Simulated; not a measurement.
How a calculation on C (R-3m, 4 atoms in the cell) responds to its settings

```xyz
4
Lattice="1.2300 0.7101 11.1500 -1.2300 0.7101 11.1500 0.0000 -1.4203 11.1500" Properties=species:S:1:pos:R:3 pbc="T T T"
C      0.0000     0.0000     1.6725
C      0.0000     0.0000    31.7775
C      0.0000     0.0000     9.4663
C      0.0000     0.0000    23.9837
```

Base run A: LDA (PW92), default PAW files made with PBE, self-consistent single point.

Its settings: kpoints.mp_grid.grid = 15 15 15; hamiltonian.xc = lda; hamiltonian.pseudopotentials = {kind: paw} (the program's default PAW files); scf.occupations.method = fermi_dirac; scf.occupations.width = 0.136 eV.

The cell holds pairs of graphene layers with wide empty gaps between the pairs, so it is not ordinary bulk graphite. It comes from a database of published, mostly measured structures (it also holds non-ambient and calculated ones), without a prior relaxation at this level. In the base run, with a pressure of about -3 GPa the cell is away from its equilibrium volume at this level. The program's pressure includes its estimate of the finite-basis (Pulay) stress.

ΔF is the free energy per atom less that of run A. 

Run A gave: pressure (GPa) -3.16; largest force (eV/Å) 0.191; TS (meV/atom) 1.2; k-points 344.

Runs:
- B: kpoints.mp_grid.grid, scf.occupations.width = 10 10 10, 0.03 eV
- C: kpoints.mp_grid.grid, scf.occupations.width = 10 10 10, 0.1 eV
- D: kpoints.mp_grid.grid, scf.occupations.width = 10 10 10, 0.3 eV
- E: kpoints.mp_grid.grid, scf.occupations.width = 12 12 12, 0.03 eV
- F: kpoints.mp_grid.grid, scf.occupations.width = 12 12 12, 0.1 eV
- G: kpoints.mp_grid.grid, scf.occupations.width = 12 12 12, 0.3 eV
- H: kpoints.mp_grid.grid, scf.occupations.width = 15 15 15, 0.03 eV
- I: kpoints.mp_grid.grid, scf.occupations.width = 15 15 15, 0.1 eV
- J: kpoints.mp_grid.grid, scf.occupations.width = 15 15 15, 0.3 eV
- K: kpoints.mp_grid.grid, scf.occupations.width = 17 17 17, 0.03 eV
- L: kpoints.mp_grid.grid, scf.occupations.width = 17 17 17, 0.1 eV
- M: kpoints.mp_grid.grid, scf.occupations.width = 17 17 17, 0.3 eV

Q: What does run C change against A?

A: The free energy goes down by 1.7 meV/atom, the pressure hardly changes (-3.16 to -3.18 GPa) and the largest force moves little (0.191 to 0.192 eV/Å).

Q: What does run D change against A?

A: The free energy falls by 3.6 meV/atom, the pressure hardly changes (-3.16 to -3.13 GPa) and the largest force hardly changes (0.191 to 0.193 eV/Å).

| run | ΔF (meV/atom) | pressure (GPa) | largest force (eV/Å) | TS (meV/atom) | k-points |
|---|---|---|---|---|---|
| A | 0.00 | -3.16 | 0.191 | 1.2 | 344 |
| B | -1.67 | -3.18 | 0.192 | 0.0 | 116 |
| C | -1.67 | -3.18 | 0.192 | 0.0 | 116 |
| D | -3.6 | -3.13 | 0.193 | 8.6 | 116 |
| E | 1.74 | -3.16 | 0.190 | 0.3 | 189 |
| F | 1.02 | -3.16 | 0.190 | 1.1 | 189 |
| G | -2.9 | -3.11 | 0.192 | 10.4 | 189 |
| H | 0.75 | -3.16 | 0.191 | 0.2 | 344 |
| I | 0.29 | -3.16 | 0.191 | 0.7 | 344 |
| J | -3.0 | -3.11 | 0.192 | 10.0 | 344 |
| K | -0.12 | -3.17 | 0.193 | 0.0 | 489 |
| L | -0.16 | -3.17 | 0.193 | 0.2 | 489 |
| M | -3.1 | -3.11 | 0.192 | 9.9 | 489 |

Keys are those of the program.
